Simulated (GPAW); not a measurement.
How far to go with the plane-wave cutoff: SrSi (Cm, 4 atoms in the cell)

```yaml
crystal:
  lattice:
    - [2.42164, -5.67650, 0.00000]
    - [2.42164, 5.67650, 0.00000]
    - [0.00000, 0.00000, 4.06799]
  atoms:
    - { symbol: Sr, position: [0.36129, 0.63871, 0.26229] }
    - { symbol: Sr, position: [0.63871, 0.36129, 0.75000] }
    - { symbol: Si, position: [0.06371, 0.93629, 0.25000] }
    - { symbol: Si, position: [0.93629, 0.06371, 0.75000] }
```

Level of theory: PBEsol, GPAW PAW datasets PBEsol (made by gpaw-setup) (plane waves; GPAW).

Base settings: mode = pw; ecut = 550 eV; xc = PBEsol; kpts = 3 3 3; mesh shift (steps) = 0 0 0; occupations.name = fermi-dirac; occupations.width = 0.1 eV; nbands = -12; convergence.density = 1e-05 e/electron; convergence.energy = 1e-05 eV/electron.

The second cell is the first with its lattice scaled by 0.98.

The mesh stays at the base's, so the ladder's end is converged at best in this setting alone.

Only quantities that move along the ladder and can be compared are tabulated.

The count of work is k-points × plane waves × bands × iterations; it is no time. Core times come from one kind of shared machine, to one figure; runs under 30 s give none. They scatter by about a factor of two (550 eV took longer than 605 eV), so they don't rank neighbouring steps.

The starting cell comes from a database of computed structures (which also holds hypothetical and non-ambient phases and stackings), without a prior relaxation at this level. Its lattice was rescaled by up to half a per cent. One atom was moved a little off its site on purpose. Without a gap this mesh is coarse (it stands for a supercell whose shortest vector is 12 Å).

Steps (ecut): 190 eV; 220 eV; 250 eV; 275 eV; 300 eV; 330 eV; 385 eV; 440 eV; 495 eV; 550 eV; 605 eV; 660 eV; 740 eV; 825 eV; 960 eV; 1100 eV; 1320 eV.

Task: What is the coarsest ecut that holds the free energy within 2 meV/atom of the last step, with all finer ones?

Result: 550 eV, at 0.29 of the last step's count of work; the step before is off by 2.9 meV/atom.

Task: What is the coarsest ecut that holds the energy of the compressed cell less the first within 1 meV/atom of the last step, with all finer ones?

Result: 275 eV, at 0.076 of the last step's count of work; the step before is off by 1.7 meV/atom.

Task: What is the coarsest ecut that holds the pressure within 0.2 GPa of the last step, with all finer ones?

Result: 330 eV, at 0.12 of the last step's count of work; the step before is off by 0.35 GPa.

| ecut | free energy less the last step's (meV/atom) | energy of the compressed cell less the first (meV/atom) | pressure (GPa) | count of work / last | core time / last (rough) |
|---|---|---|---|---|---|
| 190 eV | 174.33 | -2.07 | -3.20 | 0.045 | – |
| 220 eV | 105.23 | -1.81 | -3.22 | 0.057 | – |
| 250 eV | 56.27 | -0.46 | -2.66 | 0.069 | – |
| 275 eV | 34.17 | -1.65 | -2.22 | 0.076 | – |
| 300 eV | 22.66 | -1.91 | -1.94 | 0.10 | – |
| 330 eV | 15.93 | -1.99 | -1.77 | 0.12 | – |
| 385 eV | 9.96 | -2.13 | -1.71 | 0.15 | – |
| 440 eV | 5.72 | -2.15 | -1.69 | 0.19 | 0.2 |
| 495 eV | 2.86 | -2.20 | -1.66 | 0.22 | – |
| 550 eV | 1.29 | -2.19 | -1.63 | 0.29 | 0.4 |
| 605 eV | 0.51 | -2.19 | -1.61 | 0.30 | 0.2 |
| 660 eV | 0.20 | -2.21 | -1.59 | 0.34 | – |
| 740 eV | 0.03 | -2.18 | -1.59 | 0.38 | 0.2 |
| 825 eV | -0.01 | -2.19 | -1.59 | 0.52 | 0.3 |
| 960 eV | -0.01 | -2.19 | -1.58 | 0.67 | 0.4 |
| 1100 eV | -0.01 | -2.19 | -1.59 | 0.70 | 0.4 |
| 1320 eV | 0.00 | -2.19 | -1.59 | 1.0 | 1 |

The energy difference between the two cells stays within 1 meV/atom of the last step's from 275 eV on, the total only from 605 eV on: much of the error is common to both cells and cancels.

At the lowest cutoff the pressure lies 1.6 GPa under the last step's, the usual sign of Pulay stress in an incomplete plane-wave basis.
